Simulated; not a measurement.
Start of a relaxation of Ga(As,Sb) alloy cell Ga4AsSb3 (zinc blende start), prepared with a machine-learned potential:

```
CELL_PARAMETERS angstrom
     12.19950    -0.00012     0.00002
     -0.00012    12.20026    -0.00014
      0.00002    -0.00014    12.20028
ATOMIC_POSITIONS crystal
  Ga 0.49857 0.99982 0.99715
  Ga 0.74475 0.25869 0.99160
  Ga 0.75192 0.99909 0.24918
  Ga 0.99781 0.99801 0.99735
  Ga 0.25115 0.25299 0.99646
  Ga 0.51159 0.50004 0.99763
  Ga 0.75089 0.73705 0.99831
  Ga 0.25194 0.99896 0.25296
  Ga 0.49807 0.25101 0.25095
  Ga 0.74409 0.50548 0.24450
  Ga 0.50570 0.00637 0.50723
  Ga 0.74442 0.24662 0.50797
  Ga 0.74427 0.00510 0.74366
  Ga 0.99961 0.51035 0.99729
  Ga 0.24442 0.74234 0.00292
  Ga 0.99812 0.25426 0.25112
  Ga 0.24434 0.50543 0.24475
  Ga 0.50575 0.74151 0.24466
  Ga 0.00633 0.00458 0.50754
  Ga 0.25106 0.25221 0.51241
  Ga 0.49286 0.49365 0.50653
  Ga 0.75096 0.74902 0.50151
  Ga 0.24419 0.00560 0.74568
  Ga 0.50553 0.25768 0.74453
  Ga 0.75154 0.49895 0.76205
  Ga 0.00640 0.74387 0.24412
  Ga 0.00448 0.50459 0.50687
  Ga 0.24462 0.74328 0.50611
  Ga 0.00583 0.24647 0.74464
  Ga 0.25099 0.49923 0.73987
  Ga 0.49837 0.74909 0.75103
  Ga 0.99869 0.73778 0.75093
  Sb 0.62620 0.12789 0.12219
  Sb 0.87363 0.38092 0.12000
  Sb 0.87490 0.12511 0.38037
  Sb 0.12515 0.12522 0.12469
  Sb 0.37744 0.38084 0.12244
  As 0.62586 0.62401 0.12045
  Sb 0.87399 0.86761 0.12264
  Sb 0.37417 0.12782 0.38227
  Sb 0.62515 0.37632 0.37725
  Sb 0.87730 0.62335 0.37283
  As 0.62159 0.12954 0.62912
  Sb 0.87425 0.37610 0.62868
  Sb 0.87282 0.12782 0.87124
  As 0.12270 0.62299 0.12251
  Sb 0.37495 0.86991 0.12443
  Sb 0.12888 0.37659 0.37971
  Sb 0.37396 0.62359 0.37545
  Sb 0.62236 0.87492 0.37526
  As 0.12687 0.12770 0.62408
  As 0.37498 0.37287 0.62894
  Sb 0.62605 0.61912 0.62884
  Sb 0.87815 0.87471 0.62889
  Sb 0.37814 0.12981 0.86699
  As 0.62301 0.37669 0.87186
  As 0.87494 0.62415 0.87542
  Sb 0.12327 0.87236 0.37736
  As 0.12510 0.62381 0.62872
  Sb 0.37296 0.87701 0.62401
  Sb 0.12373 0.38033 0.87114
  Sb 0.37420 0.61892 0.87570
  Sb 0.62972 0.87252 0.87550
  Sb 0.12430 0.87033 0.87153
```

The numbers are results of PBE (plane waves to 420 eV, PAW), not measurements. Spin–orbit coupling is left out. Its k-point mesh 2×2×2 shifted by 0.5, 0.5, 0.5, Fermi–Dirac width 0.01 eV.

Held fixed: nothing of the cell; free forces relaxed under 0.03 eV/Å.

Problem. What does it relax into, and how much energy is released?

Solution. The energy falls by 0.097 eV, and the end has space group P1.

```
CELL_PARAMETERS angstrom
     12.19023     0.00005     0.00077
      0.00005    12.19643    -0.00031
      0.00077    -0.00031    12.19654
ATOMIC_POSITIONS crystal
  Ga 0.49908 0.99868 0.99801
  Ga 0.74442 0.25819 0.99111
  Ga 0.75203 0.99897 0.24914
  Ga 0.99690 0.99874 0.99785
  Ga 0.25090 0.25283 0.99826
  Ga 0.51182 0.49920 0.99745
  Ga 0.75155 0.73801 0.99784
  Ga 0.25229 0.99821 0.25373
  Ga 0.49799 0.25111 0.25086
  Ga 0.74375 0.50533 0.24577
  Ga 0.50573 0.00626 0.50663
  Ga 0.74430 0.24671 0.50686
  Ga 0.74345 0.00608 0.74421
  Ga 0.00006 0.51076 0.99783
  Ga 0.24447 0.74252 0.00408
  Ga 0.99786 0.25319 0.25173
  Ga 0.24350 0.50583 0.24247
  Ga 0.50653 0.74200 0.24420
  Ga 0.00741 0.00550 0.50692
  Ga 0.25165 0.25171 0.51227
  Ga 0.49197 0.49244 0.50633
  Ga 0.75124 0.74931 0.49986
  Ga 0.24390 0.00562 0.74463
  Ga 0.50502 0.25889 0.74582
  Ga 0.75229 0.49893 0.76314
  Ga 0.00653 0.74431 0.24403
  Ga 0.00398 0.50524 0.50656
  Ga 0.24411 0.74391 0.50655
  Ga 0.00661 0.24458 0.74416
  Ga 0.25178 0.49867 0.73939
  Ga 0.49786 0.75118 0.75089
  Ga 0.99798 0.73725 0.75151
  Sb 0.62511 0.12723 0.12260
  Sb 0.87299 0.38035 0.12130
  Sb 0.87484 0.12516 0.37951
  Sb 0.12490 0.12486 0.12546
  Sb 0.37700 0.37926 0.12277
  As 0.62740 0.62241 0.12053
  Sb 0.87505 0.86910 0.12296
  Sb 0.37527 0.12712 0.38078
  Sb 0.62302 0.37541 0.37705
  Sb 0.87706 0.62456 0.37313
  As 0.62302 0.12974 0.62728
  Sb 0.87536 0.37504 0.62886
  Sb 0.87318 0.12739 0.87083
  As 0.12282 0.62458 0.12209
  Sb 0.37507 0.87054 0.12484
  Sb 0.12705 0.37753 0.37865
  Sb 0.37293 0.62279 0.37507
  Sb 0.62486 0.87484 0.37506
  As 0.12758 0.12739 0.62518
  As 0.37484 0.37375 0.62746
  Sb 0.62482 0.62123 0.62876
  Sb 0.87662 0.87505 0.62724
  Sb 0.37647 0.12847 0.87001
  As 0.62557 0.37793 0.87272
  As 0.87516 0.62243 0.87664
  Sb 0.12462 0.87252 0.37741
  As 0.12489 0.62239 0.62762
  Sb 0.37301 0.87686 0.62477
  Sb 0.12484 0.37829 0.87116
  Sb 0.37517 0.62122 0.87466
  Sb 0.62717 0.87301 0.87448
  Sb 0.12334 0.87135 0.87300
```
